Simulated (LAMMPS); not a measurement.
MD from the melt across the composition of Ag (fcc) with a share x of Ag sites Pd; each row has its own temperature.

Model: classical MD, pair style eam, the elements' _u3.eam files (universal-3 set of Foiles, Baskes and Daw), run in LAMMPS.

| x | volume | state | enthalpy | self-diffusion coefficient of Ag (not corrected for cell size) | T (K) |
|---|---|---|---|---|---|
| 0.25 | 19.557 ± 0.008 Å³/atom | liquid | -2.5637 ± 0.0008 eV/atom | (5.17 ± 0.10) × 10^-5 cm²/s | 1590 |
| 0.5 | 18.405 ± 0.003 Å³/atom | liquid | -2.8088 ± 0.0004 eV/atom | (5.13 ± 0.08) × 10^-5 cm²/s | 1760 |
| 0.75 | 17.490 ± 0.003 Å³/atom | liquid | -3.0098 ± 0.0006 eV/atom | (6.1 ± 0.1) × 10^-5 cm²/s | 1930 |

Caution: a run this short can hold a crystal over, or a liquid under, the potential's own melting point, which these runs don't give.

States go by the mean squared displacement: a species diffuses where it passes 1.5 Å², still rises and gives D over 1e-6 cm²/s; a crystal has left its structure where atoms lie 0.35 Å off their sites on average or a cubic box changes its shape by 3 %, or the axial ratios of another lie 8 % off the starting cell's, which the potential's own relaxation can also do.

Errors of D are the spread over four groups of atoms in one short run; a floor of about 5 %, a picked value, is safer.

Uncertainties are statistical and leave out the potential's own error.
